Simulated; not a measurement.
Structure of amorphous Al32O50H4 on rock-salt TaN (001) (periodic cell): Atoms 1 to 64 are the crystal's; the lateral cell is the crystal's, and c was relaxed. No test for moments was run.

```xyz
150
Lattice="8.8344 0.0000 0.0000 0.0000 8.8344 0.0000 0.0000 0.0000 21.2055" Properties=species:S:1:pos:R:3 pbc="T T T"
N      2.0235     8.7691     0.2423
N      8.7159     2.1240     0.3861
N      2.1346     4.3230     0.1636
N      8.7733     6.5814     0.2088
N      6.4766     8.8049     0.2067
N      4.3200     2.1903     0.3641
N      6.5723     4.3940     0.0249
N      4.2795     6.7211    20.6062
N      1.8833     2.2132     2.4828
N      8.8008     8.5694     2.5292
N      2.0573     6.6310     2.6031
N      8.7022     4.1571     2.6351
N      6.3600     2.2464     2.6190
N      4.3793     8.7596     2.6359
N      6.5004     6.6312     2.5322
N      4.3007     4.3401     2.4509
N      1.9960     8.7459     4.8254
N      8.7802     2.2649     4.8397
N      1.9958     4.3315     4.6091
N      8.6916     6.6775     4.6159
N      6.4389     8.7434     4.7439
N      4.3585     2.1302     4.7387
N      6.4257     4.3413     4.5461
N      4.2606     6.5479     4.6428
N      1.9867     2.1879     6.8155
N      8.6230     8.8043     6.8449
N      1.9411     6.6627     7.2065
N      8.6765     4.3213     7.0427
N      6.3238     2.1160     7.1587
N      4.2240     8.1944     8.1512
N      6.4049     6.5169     7.0850
N      4.2175     4.4406     6.9786
Ta     8.6735     8.8256     0.5159
Ta     2.1683     2.1738     0.3895
Ta     8.7563     4.3464     0.4531
Ta     2.2135     6.5241     0.3100
Ta     4.2346     8.7194     0.3840
Ta     6.4772     2.0558     0.3917
Ta     4.3173     4.5515     0.1953
Ta     6.3862     6.6903     0.2749
Ta     8.5621     1.9892     2.6562
Ta     2.1640     8.8300     2.4874
Ta     8.6900     6.3585     2.4169
Ta     2.0684     4.4162     2.3892
Ta     4.1208     2.1315     2.5564
Ta     6.5484     0.0241     2.4522
Ta     4.2710     6.5442     2.3947
Ta     6.5356     4.4239     2.2882
Ta     8.6303     0.0539     4.6846
Ta     2.1139     2.1231     4.6547
Ta     8.6419     4.4476     4.8414
Ta     2.0449     6.5371     4.9185
Ta     4.2315     8.8020     4.9061
Ta     6.5538     2.1283     4.8727
Ta     4.2202     4.3167     4.7673
Ta     6.4951     6.5327     4.8331
Ta     8.4421     2.1077     7.0188
Ta     2.2546     0.0559     7.1002
Ta     8.5407     6.5497     6.8393
Ta     2.0257     4.3850     6.8462
Ta     4.2372     2.2404     6.9320
Ta     6.3439     8.7530     7.0269
Ta     4.2652     6.6433     6.8516
Ta     6.4852     4.3222     6.8589
Al     6.0755     3.6275    14.5180
Al     8.2524     4.7476    16.3548
Al     5.0398     4.6487    17.2401
Al     0.5795     7.3364    14.4384
Al     5.5116     4.9460    11.6370
Al     3.2514     1.0863    18.6014
Al     3.2935     0.0565    13.6258
Al     2.7748     8.0083    16.3871
Al     0.5859     0.9889    16.3519
Al     1.6280     6.3830     9.0708
Al     2.8753     3.3301    12.7343
Al     3.4070     3.7875     9.9360
Al     4.0104     1.8914    16.1491
Al     3.6480     6.7062    18.8797
Al     6.6909     7.5770    12.8178
Al     0.0154     6.1342    19.1806
Al     5.2136     1.5988    12.1917
Al     0.4994     1.4103    13.3013
Al     7.1732     7.0591     9.8314
Al     2.4477     6.2813    12.0518
Al     6.6873     7.2356    17.7391
Al     4.2916     7.7000     9.9586
Al     6.5892     1.6928    17.7697
Al     6.7540     0.4780    15.0043
Al     4.2688     5.8908    14.3797
Al     6.7999     3.2274     9.8653
Al     7.7546     0.7824    10.2981
Al     6.5968     3.9417    19.3568
Al     2.9316     1.1990     9.9704
Al     0.7606     2.9837    18.4408
Al     0.3031     4.6258    13.6678
Al     2.3248     4.7170    15.8738
O      8.6772     6.4529     9.1059
O      3.1700     6.3392    15.9022
O      1.8397     6.3002    19.3230
O      8.5010     1.7315    17.6811
O      1.7729     0.2701     9.0396
O      1.4767     8.7768    13.5459
O      0.9791     3.9990    16.9599
O      2.0308     2.1565    19.3951
O      5.7640     2.0706    15.3827
O      5.7133     6.0937    13.0447
O      3.6463     3.6745    16.5985
O      2.1834     4.6779     9.0114
O      5.8691     0.2869    13.3314
O      1.1150     3.0943    13.2893
O      3.4141     7.1402    13.2865
O      5.0859     6.4485    17.7007
O      3.0621     4.4875    14.1638
O      6.4487     1.7870    10.9528
O      2.2634     1.4676    16.7880
O      4.1282     0.3254    11.0416
O      2.4925     2.5976    11.0125
O      7.7738     4.0776    14.6780
O      0.7546     5.6061    15.1366
O      8.1699     2.1996     9.1485
O      3.0736     8.2042    18.0936
O      7.4377     4.4668    11.1965
O      6.7492     8.8198    16.8271
O      5.5145     3.4039    12.8479
O      5.4757     5.0446    15.4331
O      8.4057     1.3432    14.8457
O      6.6497     2.1507    19.5202
O      5.5541     6.5070    10.4037
O      7.6132     7.9396    11.3504
O      1.0217     8.1213    16.0339
O      3.8438     0.1491    15.3279
O      8.1201     6.2056    17.3601
O      4.7540     1.5657    17.7453
O      2.6283     6.9872    10.4358
O      0.1967     1.3219    11.5415
O      3.8024     2.3034     8.8923
O      0.7966     6.0500    12.6939
O      7.6672     7.6979    14.3111
O      6.7381     3.8160    17.4311
O      3.3923     4.8038    11.6890
O      4.8139     4.3752    19.1599
O      8.5930     4.2737    19.3947
O      5.1525     3.9097    10.2287
O      3.6236     1.7481    13.2077
O      6.8764     8.6083     9.0416
O      7.1961     6.9807    19.4432
H      6.7949     4.4390     8.6675
H      8.1787     5.0197    10.8902
H      0.7756     2.0297    11.1533
H      4.2386     0.4198    19.8212
```

These are PBE, scalar-relativistic without spin-orbit coupling (plane waves to 420 eV, PAW) values and carry that method's errors.

The film was packed at random, melted and quenched on the CHGNet potential while the crystal's atoms were held, annealed with the faces free, and all was then relaxed with DFT. O and N atoms were pushed apart under 1.9 Å during the dynamics, to hinder bonds among them. The hot cell started wider than the set density and was brought back towards it in steps. It is the lowest in DFT energy of 8 quenches. It is a model cell: composition and starting density were chosen by hand. No dispersion term was used.

Cut-offs for bonds: N-N 1.70 Å, N-Ta 2.62 Å, N-Al 2.30 Å, N-O 1.64 Å, N-H 1.22 Å, Ta-Ta 3.12 Å, Ta-Al 2.89 Å, Ta-O 2.60 Å, Ta-H 2.21 Å, Al-Al 2.66 Å, Al-O 2.28 Å, Al-H 1.82 Å, O-O 1.58 Å, O-H 1.16 Å, H-H 0.90 Å. Two cations that share two anions don't count as bonded, nor two that share one unless they lie closer than Ta-Ta 3.04 Å, Ta-Al 2.81 Å, Al-Al 2.59 Å.

Q: Which bonds join crystal and film, and how many per nm² of interface (two interfaces a cell)?

A: Ta-O: 12 (7.7 per nm²), N-Al: 5 (3.2 per nm²), Ta-H: 2 (1.3 per nm²).

Q: Give the coordination and bond lengths of the film's atoms.

A: 
```
Property                                                          Result
---------------------------------  -------------------------------------
Mean coordination of Al by anions  4.50 (17 with 4, 14 with 5, 1 with 6)
Mean coordination of O              3.06 (1 with 2, 45 with 3, 4 with 4)
Mean coordination of H                         1.50 (2 with 1, 2 with 2)
Mean Al-O bond                     1.855 Å (spread 0.085 Å, 139 counted)
Mean Al-H bond                       1.704 Å (spread 0.001 Å, 2 counted)
Mean O-H bond                        0.984 Å (spread 0.010 Å, 2 counted)
Bond angle at Al                               mean 107.5°, spread 24.0°
Bond angle at O                                mean 115.9°, spread 16.1°
```
